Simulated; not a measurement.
# Bare Pd wire along [100], 9 atoms a period

All values below come from PBE (plane waves to 420 eV, PAW). Mesh 1×1×16. No spin polarisation, so a magnetic state wasn't tested. One-dimensional cell, images about 11 Å apart. An idealised model, cut from the bulk lattice. It keeps the symmetry and period of its start, so it need not be a minimum against all distortions. Buckling under compression is shut out by symmetry and the short period.

```
Property                                                        Value
-----------------------------------------------  --------------------
period along the axis (9 atoms)                               2.687 Å
largest distance between nuclei across the axis                6.57 Å
energy over the bulk Pd                                 +755 meV/atom
PBE gap                                          none (under 0.01 eV)
work function (PBE)                                           4.88 eV
axial stiffness dF/dε                                          111 nN
```

```xyz
9
Lattice="15.0000 0.0000 0.0000 0.0000 15.0000 0.0000 0.0000 0.0000 2.6875" Properties=species:S:1:pos:R:3 pbc="T T T"
Pd     5.1777     5.1777     0.0000
Pd     5.1047     7.5000     1.3437
Pd     5.1777     9.8223     0.0000
Pd     7.5000     5.1047     1.3437
Pd     7.5000     7.5000     0.0000
Pd     7.5000     9.8953     1.3437
Pd     9.8223     5.1777     0.0000
Pd     9.8953     7.5000     1.3437
Pd     9.8223     9.8223     0.0000
```
